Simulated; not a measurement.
OH on monolayer 1H MoS2, one in a 1x1 cell, energies for each (8.8 Å²). Energies are against H2O(g) − ½ H2(g), without zero-point or thermal terms; each row is named by its start. No converged result for: 1 more start.

Host crystal: monolayer 1H MoS2, with a band gap (PBE, scalar-relativistic without spin-orbit coupling).

Calculation: PBE (plane waves to 420 eV, PAW).

Set-up: 5 atoms; mesh 6x6x1; 0.01 eV smearing; dipole correction on; 1 atoms held, the rest relaxed; each run with such symmetry as its start has; spin-polarised, no spin-orbit, no U, no dispersion correction.

A negative adsorption energy means that the adsorbate is more stable on the surface than in its reference. Starts that drift may end in the same place. Heights count from the host atoms within 0.3 Å of the top one. Moments of ungapped slabs depend on the mesh.

```
starting site           E_ads (eV)  height (Å)  nearest host atom (Å)  bonded to  change of the vacuum step (eV)  lateral drift (Å)  moment (μB)
----------------------  ----------  ----------  ---------------------  ---------  ------------------------------  -----------------  -----------
top S                         2.29        1.74                 S 1.83          S                           -0.67                0.6          0.1
over Mo at depth 1.6 Å        2.29        1.73                 S 1.83          S                           -0.68                1.4          0.1
hollow S-S-S                  2.28        1.73                 S 1.83          S                           -0.58                1.2          0.3
```
